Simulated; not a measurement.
**Convergence study of the plane-wave cutoff for LaB₆ (P4mm, 7 atoms in the cell)**

```
CELL_PARAMETERS angstrom
      4.14752     0.00000     0.00000
      0.00000     4.14752     0.00000
      0.00000     0.00000     4.14752
ATOMIC_POSITIONS crystal
  La 0.00000 0.00000 0.01205
  B  0.80100 0.50000 0.50000
  B  0.50000 0.19900 0.50000
  B  0.50000 0.80100 0.50000
  B  0.19900 0.50000 0.50000
  B  0.50000 0.50000 0.80100
  B  0.50000 0.50000 0.19900
```

Method of the run: PBE (plane waves, PAW).

Base settings: basis.ecutwfc = 420 eV; kpoints.mp_grid.grid = 8 8 8; hamiltonian.xc = pbe; hamiltonian.pseudopotentials = {kind: paw} (the program's default PAW files); scf.occupations.method = fermi_dirac; scf.occupations.width = 0.1 eV.

The second cell is the first with its lattice scaled by 0.98.

The mesh stays at the base's, so the ladder's end is converged at best in this setting alone.

The first pressure column holds the program's estimate of the finite-basis (Pulay) stress, which hides part of the cutoff error; the other is without it.

Only quantities that move along the ladder and can be compared are tabulated.

The count of work is k-points × plane waves × bands × iterations; it is no time. 

The starting cell has typed, rounded lattice constants, without a prior relaxation at this level. Its lattice was rescaled by up to half a per cent. One atom was moved a little off its site on purpose.

```tsv
basis.ecutwfc	free energy less the last step's (meV/atom)	energy of the compressed cell less the first (meV/atom)	pressure (GPa)	pressure without the Pulay estimate (GPa)	largest difference of a force vector from the last step's (eV/Å)	count of work / last
145 eV	2122.24	129.55	31.06	-36.13	2.122	0.050
170 eV	1179.91	106.60	23.21	-30.45	1.022	0.070
190 eV	701.73	72.00	11.14	-24.03	0.404	0.084
210 eV	435.47	37.65	4.23	-18.45	0.095	0.094
230 eV	275.95	26.79	1.37	-13.80	0.118	0.11
250 eV	173.71	24.53	0.61	-9.81	0.165	0.12
295 eV	58.48	24.26	0.74	-3.71	0.055	0.15
335 eV	21.58	24.60	0.82	-1.14	0.010	0.20
380 eV	6.15	24.95	0.89	0.15	0.012	0.23
420 eV	1.64	24.97	0.87	0.62	0.004	0.26
460 eV	0.46	24.85	0.84	0.79	0.001	0.30
505 eV	0.25	24.83	0.84	0.83	0.000	0.35
565 eV	0.22	24.83	0.84	0.84	0.000	0.41
630 eV	0.16	24.83	0.84	0.83	0.000	0.49
735 eV	0.05	24.82	0.84	0.83	0.000	0.62
840 eV	0.02	24.81	0.83	0.83	0.000	0.75
1010 eV	0.00	24.81	0.83	0.83	0.000	1.0
```

Coarsest basis.ecutwfc that holds the energy of the compressed cell less the first within 0.2 meV/atom of the last step, with all finer ones: 380 eV, at 0.23 of the last step's count of work; the step before is off by 0.22 meV/atom.

Coarsest basis.ecutwfc that holds the pressure without the Pulay estimate within 1 GPa of the last step, with all finer ones: 380 eV, at 0.23 of the last step's count of work; the step before is off by 2.0 GPa.

Coarsest basis.ecutwfc that holds the free energy within 2 meV/atom of the last step, with all finer ones: 420 eV, at 0.26 of the last step's count of work; the step before is off by 6.2 meV/atom.

The energy difference between the two cells stays within 1 meV/atom of the last step's from 250 eV on, the total only from 460 eV on: much of the error is common to both cells and cancels.

At the lowest cutoff the pressure without the Pulay estimate lies 37.0 GPa under the last step's, the usual sign of Pulay stress in an incomplete plane-wave basis.

Keys are those of the program.
